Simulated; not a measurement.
Consider interstitial Li in chalcopyrite CuInS2, charge state +1. All values below come from PBE, PAW (plane waves to 420 eV).

Settings: 64 host sites, the relaxed PBE lattice, one k-point at (0.250, 0.250, 0.250), smearing 0.05 eV, spin-restricted, no image-charge correction. Energies are static. PBE gaps are too small, and in this host the defect's levels may merge with the bands. The charge state is imposed; whether it is stable for some Fermi level was not computed. Sites that were not tried may lie lower.

Barriers: single points on a 2×2×2 k-point mesh shifted by half a step at the bands' geometries.

The step: one Li atom jumps by itself. Atoms about the jump, Cartesian Å from the middle of the jump, before and after:

```csv
atom,x0,y0,z0,x1,y1,z1
Li1,-0.85,0.70,0.72,0.85,-0.70,-0.72
S2,0.53,-0.63,2.09,0.54,-0.56,2.00
S3,0.61,2.07,-0.69,0.68,2.03,-0.75
Cu4,1.93,0.66,0.68,2.05,0.81,0.75
S5,-2.33,-0.70,-0.70,-2.42,-0.72,-0.74
In6,-0.85,0.69,-2.27,-1.00,0.79,-2.23
In7,-0.83,-2.27,0.68,-1.01,-2.19,0.78
S8,3.15,-0.71,-0.75,3.24,-0.71,-0.74
Cu9,1.95,-2.10,-2.15,2.07,-2.20,-2.20
S10,0.74,-3.54,-0.77,0.68,-3.43,-0.71
S11,0.56,-0.89,-3.58,0.53,-0.85,-3.47
S12,-2.26,2.01,2.08,-2.26,1.91,2.06
Cu13,-0.86,0.70,3.48,-0.84,0.69,3.44
In14,-0.88,3.67,0.68,-0.85,3.48,0.68
Cu15,-3.64,0.72,0.69,-3.63,0.69,0.67
```

Task: Where do these atoms stand at the saddle point, and how high is it?

Result: 
```tsv
atom	x	y	z
Li1	0.07	-0.02	-0.06
S2	0.52	-0.63	2.10
S3	0.67	2.09	-0.78
Cu4	2.24	0.75	0.72
S5	-2.26	-0.69	-0.72
In6	-0.93	0.81	-2.40
In7	-0.93	-2.35	0.81
S8	3.15	-0.72	-0.75
Cu9	1.85	-2.07	-2.11
S10	0.68	-3.52	-0.72
S11	0.52	-0.85	-3.59
S12	-2.25	1.92	2.06
Cu13	-0.86	0.69	3.46
In14	-0.87	3.50	0.67
Cu15	-3.57	0.67	0.65
```
It lies 0.58 eV above the start and 0.32 eV above the end. The saddle point's order was not checked.
